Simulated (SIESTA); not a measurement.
**Variants of one calculation on Cr2O3 (R-3c, 10 atoms in the cell)**

```xyz
10
Lattice="2.4869 1.4358 4.4776 -2.4869 1.4358 4.4776 0.0000 -2.8716 4.4776" Properties=species:S:1:pos:R:3 pbc="T T T"
Cr     0.0000     0.0000     4.6994
Cr     0.0000     0.0000     8.7333
Cr     0.0000     0.0000     2.0169
Cr     0.0000     0.0000    11.4158
O      0.7503    -1.5721     7.8357
O     -0.7503     1.5721     5.5970
O      0.9863     1.4358     7.8357
O     -0.9863    -1.4358     5.5970
O     -1.7366     0.1363     7.8357
O      1.7366    -0.1363     5.5970
```
Moments meant for the start (each program seeds them in its own way; μB, in the order of the atoms Cr Cr Cr Cr O O O O O O): 3.0 3.0 3.0 3.0 0.0 0.0 0.0 0.0 0.0 0.0.

Base run A: LDA PW92, numerical atomic orbitals DZP, PseudoDojo LDA standard norm-conserving potentials (rewritten from UPF to PSML) run with SIESTA, self-consistent single point.

Its settings: XC.functional = LDA; XC.authors = PW92; potentials = PseudoDojo LDA standard; PAO.BasisSize = DZP; PAO.EnergyShift = 0.01 Ry; MeshCutoff = 300 Ry; kgrid.MonkhorstPack = 4 4 4; OccupationFunction = FD; ElectronicTemperature = 0.1 eV; Spin = polarized; MaxSCFIterations = 150; SCF.Mixer.Method = Broyden; SCF.Mixer.Weight = 0.1; SCF.Mixer.History = 6; SCF.DM.Tolerance = 1.0E-05.

The starting cell comes from a database of computed structures (which also holds hypothetical and non-ambient phases and stackings), without a prior relaxation at this level. Its lattice was rescaled by a random factor within 2.5 % of one. All runs are ferromagnetic, with the Cr moments parallel, whereas the ground state of Cr2O3 is antiferromagnetic; the gaps, pressures and moments here belong to the ferromagnetic state. Values carry the incompleteness of an atom-centred basis. In the base run, with a pressure of about -9 GPa the cell is away from its equilibrium volume at this level.

ΔF is the free energy per atom less that of run A. A dash stands where there is no value to compare (another energy zero or no entropy term, no result, no spin, no clean gap, or a mesh too coarse for one). Absolute energies have different zeros for different potentials, functionals, Hubbard and dispersion terms and are not compared across them.

| run | change | ΔF (meV/atom) | pressure (GPa) | largest force (eV/Å) | gap on the mesh (eV) | size of the net moment (μB/atom) | k-points | valence electrons |
|---|---|---|---|---|---|---|---|---|
| A | base | 0.00 | -8.83 | 0.147 | 0.368 | 1.19 | 44 | 92 |
| B | ElectronicTemperature: 0.1 eV → 0.3 eV | -41.3 | -11.25 | 0.034 | 0.087 | 1.07 | 44 | 92 |
| C | DFTU.ProjectorGenerationMethod: default → 2; DFTU.CutoffNorm: default → 0.9; DFTU.FirstIteration: default → true; DFTU.proj: default → [Cr 1, n=3 2, 4.00 0.00, 0.00 0.00] [LDA PW92+U] | – | 0.23 | 0.170 | 2.186 | 1.20 | 44 | 92 |
| D | non-collinear run, moments along x (3 3 3 3 0 0 0 0 0 0 μB); Spin: polarized → non-colinear | 0.00 | -8.83 | 0.147 | 0.368 | 1.19 | 64 | 92 |
| E | 1 x 2 x 1 supercell, mesh divided to match; kgrid.MonkhorstPack: 4 4 4 → 4 2 4 | 0.02 | -8.80 | 0.152 | 0.367 | 1.19 | 23 | 184 |
| F | PAO.Polarization.NonPerturbative: default → true | 15.9 | -6.59 | 0.140 | 0.397 | 1.19 | 44 | 92 |
| G | XC.functional: LDA → VDW; XC.authors: PW92 → LMKLL; pseudopotentials: PseudoDojo LDA standard → PseudoDojo PBE standard [VDW LMKLL] | – | 21.90 | 0.500 | 0.987 | 1.20 | 44 | 92 |
| H | Diag.Algorithm: default → QR | 0.00 | -8.83 | 0.147 | 0.368 | 1.19 | 44 | 92 |
| I | PAO.BasisType: default → splitgauss | 186.0 | -11.09 | 0.101 | 0.330 | 1.19 | 44 | 92 |

Run E against A: The free energy is nearly the same (within 1 meV/atom), the pressure moves little (-8.83 to -8.80 GPa), the largest force goes from 0.147 to 0.152 eV/Å, the gap on the mesh moves little (0.368 to 0.367 eV) and the size of the net moment stays at 1.19 μB/atom.

Run I against A: The free energy rises by 186 meV/atom, the pressure goes from -8.83 to -11.09 GPa, the largest force goes from 0.147 to 0.101 eV/Å, the gap on the mesh goes from 0.368 to 0.330 eV and the size of the net moment stays at 1.19 μB/atom.
